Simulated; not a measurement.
System: CaZrN₂ (R-3m, No. 166, 4 atoms in the cell; start mp-1029267). Method: PBE0 form with 10 % exact exchange (PAW).

Run with plane-wave cutoff 460 eV, 8×8×8 k mesh, Fermi–Dirac smearing 0.01 eV, scalar-relativistic PAW data made under PBE.

Cell (relaxed with PBEsol):

```yaml
crystal:
  lattice:
    - [1.64296, 0.94856, 5.55596]
    - [-1.64296, 0.94856, 5.55596]
    - [0.00000, -1.89713, 5.55596]
  atoms:
    - { symbol: Ca, position: [0.00000, 0.00000, 0.00000] }
    - { symbol: Zr, position: [0.50000, 0.50000, 0.50000] }
    - { symbol: N, position: [0.23853, 0.23853, 0.23853] }
    - { symbol: N, position: [0.76147, 0.76147, 0.76147] }
```

**Question.** What does this level give for the band gap, smallest direct gap on the k points sampled and direct gap at Γ?

**Answer.** 
* **band gap**: 1.04 eV (on the SCF k mesh)
* **smallest direct gap on the k points sampled**: 1.70 eV
* **direct gap at Γ**: 3.39 eV

Note: cell and atoms aren't relaxed at this level (pressure 4.3 GPa).

Spin–orbit coupling is not included.

Computed values are for the static lattice.

It cost around 6 core-minutes (rough) of CPU time.

A start named mp-… is a Materials Project structure, which need not be a measured phase.

The program is a quantum-chemistry and plane-wave code.
